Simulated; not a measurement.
Start of a relaxation of Pb-slab on MoTe2 (a run towards one local minimum of the spacing) (MoTe2 trigonal-prismatic (1H); facing atoms over hollows or bridges; layers strained to one cell):

```
CELL_PARAMETERS angstrom
      3.50361     0.00000     0.00000
     -1.75181     3.03422     0.00000
      0.00000     0.00000    33.11100
ATOMIC_POSITIONS crystal
  Te 0.66667 0.33333 0.27181
  Mo 0.33333 0.66667 0.32648
  Te 0.66667 0.33333 0.38114
  Pb 0.00000 0.00000 0.46873
  Pb 0.66667 0.33333 0.55521
  Pb 0.33333 0.66667 0.64170
  Pb 0.00000 0.00000 0.72819
```

All values below come from PBE+D3(BJ) (plane waves to 420 eV, PAW). Spin–orbit coupling is left out; the runs are not spin-polarised. Its k-point mesh 15×15×1, Fermi–Dirac width 0.05 eV. A dipole correction is on.

Held fixed: the whole cell; x and y of atoms 6, 7 are held; free forces relaxed under 0.012 eV/Å.

Q: What does it relax into, and how much energy is released?

A: The energy falls by 0.037 eV, and the end has space group P3m1, which the start had and the run cannot lower; the largest move of an atom within the cell is 0.151 Å (Te1).

```
CELL_PARAMETERS angstrom
      3.50361     0.00000     0.00000
     -1.75181     3.03422     0.00000
      0.00000     0.00000    33.11100
ATOMIC_POSITIONS crystal
  Te 0.66667 0.33333 0.26725
  Mo 0.33333 0.66667 0.32205
  Te 0.66667 0.33333 0.37711
  Pb 0.00000 0.00000 0.47278
  Pb 0.66667 0.33333 0.55740
  Pb 0.33333 0.66667 0.64596
  Pb 0.00000 0.00000 0.73070
```
